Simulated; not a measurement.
InAgTe2: response to strain

The reference is InAgTe2 in the chalcopyrite structure (space group I-42d, No. 122; a = 6.5687 Å, c = 12.9994 Å). Axes: x, y, z lie along a, b, c of the conventional cell.

Strains are applied to the cell and any free atomic positions relax.

The values are results of PBE (PAW; 420 eV plane waves; spin-orbit coupling left out), not measurements.

Candidates:
(a) uniaxial strain ε_xx = +0.75 %
(b) uniaxial strain ε_xx = +2.25 %
(c) uniaxial strain ε_xx = +3.00 %
(d) uniaxial strain ε_xx = +1.50 %

Notes on the quantities. energy relative to the base: free energy F.

Order them by energy relative to the base, highest first.

(c) uniaxial strain ε_xx = +3.00 % (+4.5 meV/atom), (b) uniaxial strain ε_xx = +2.25 % (+2.6 meV/atom), (d) uniaxial strain ε_xx = +1.50 % (+1.1 meV/atom), (a) uniaxial strain ε_xx = +0.75 % (+0.3 meV/atom)

No phonon test of stability was made. All final runs are without spin polarisation.
